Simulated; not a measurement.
Start from GaSe in the beta-GaS type structure (space group P6_3/mmc, No. 194; layered, stacked along the Cartesian z axis).

```
GaSe
1.0
    3.75297     0.00000     0.00000
   -1.87649     3.25017     0.00000
    0.00000     0.00000    16.11763
Ga Se
4 4
Direct
  0.33333   0.66667   0.17456
  0.66667   0.33333   0.67456
  0.66667   0.33333   0.82544
  0.33333   0.66667   0.32544
  0.33333   0.66667   0.60266
  0.66667   0.33333   0.10266
  0.66667   0.33333   0.39734
  0.33333   0.66667   0.89734
```

Cartesian axes are those of the cell as printed.

Level of theory: DFT with r2SCAN+rVV10, PAW potentials and a 500 eV plane-wave cutoff, without spin-orbit coupling, earlier PAW set.

One thing is altered: uniaxial strain ε_yy = +3.09 %, all other strain components held at zero, atoms relaxed at fixed cell.

Question: Predict the stress tensor and what it implies for the stiffness.

Answer: Stress of the strained cell less that of the base (GPa, compression positive):
```
  -0.72    0.00    0.00
   0.00   -2.96    0.00
   0.00    0.00   -0.26
```

Then −Δσ_ii/ε with ε = 0.0309 gives secant stiffness values (nonlinear terms included at this strain): C22 ≈ 96 GPa, C12 ≈ 23 GPa and C23 ≈ 8.5 GPa.

As a check, the harmonic strain energy −½ V₀ Δσ:ε is 7.0 meV/atom; the computed energy rise is 7.1 meV/atom.

No phonon test of stability was made.
